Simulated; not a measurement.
The reference is HfS₂ in the CdI2 type structure (space group P-3m1, No. 164; a = 3.6057 Å, c = 5.7676 Å; layered, stacked along the Cartesian z axis). Axes: x lies along a and z along c of the hexagonal cell.

One thing is altered: uniaxial strain ε_xx = −1.50 %, all other strain components held at zero; the atoms relax in the strained cell.

All numbers come from PBE-D3(BJ)/PAW, spin-orbit coupling left out.

Give the band edges at the high-symmetry points of the new zone, measured from its valence-band maximum.


```csv
point,valence edge (eV),conduction edge (eV)
Γ,0.00,1.81
C,-1.79,2.57
C₂,-1.79,2.57
Y₂,-1.38,0.98
M₂,-0.99,0.76
D,-1.97,2.78
D₂,-1.97,2.78
A,-0.27,1.76
L₂,-0.96,0.80
V₂,-1.50,0.96
```

The gap is 0.76 eV, indirect, Γ → M₂.

Spin-orbit coupling, missing from the scalar runs, can matter with Hf. Whether these cells are dynamically stable was not tested. k-point labels follow each cell's own Brillouin zone.
